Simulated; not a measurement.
wurtzite AlP, (10-10) cell (AlP held in this type, which need not be the stable form), on its own PBE lattice.

```
CELL_PARAMETERS angstrom
      3.88801     0.00000     0.00000
      0.00000     6.38198     0.00000
      0.00000     0.00000     6.73338
ATOMIC_POSITIONS crystal
  Al 0.00000 0.00056 0.99999
  P  0.00000 0.37544 0.00002
  Al 0.50000 0.50056 0.16667
  P  0.50000 0.87544 0.16664
  Al 0.50000 0.00056 0.49999
  P  0.50000 0.37544 0.50002
  Al 0.00000 0.50056 0.66667
  P  0.00000 0.87544 0.66664
```

Values marked by level come from HSE06 (plane waves to 420 eV, PAW); HSE06 with spin-orbit coupling (plane waves to 420 eV, PAW). Geometries and values that name no level are of the first. Values not marked SOC have no spin–orbit coupling. Its k-point mesh 5×3×3, Fermi–Dirac width 0.01 eV. HSE06 ran on meshes of its own (5×3×3, 4×3×3); its edges and gaps are taken over the mesh and over extra points off it, mostly where PBE has its edges.

All levels ran on one geometry.

```
level       mesh  gap (eV)  valence edge over the mean potential (eV)  conduction edge (eV)
---------  -----  --------  -----------------------------------------  --------------------
HSE06      5×3×3      2.68                                       2.30                  4.98
HSE06+SOC  4×3×3      2.67                                       2.32                  4.99
```
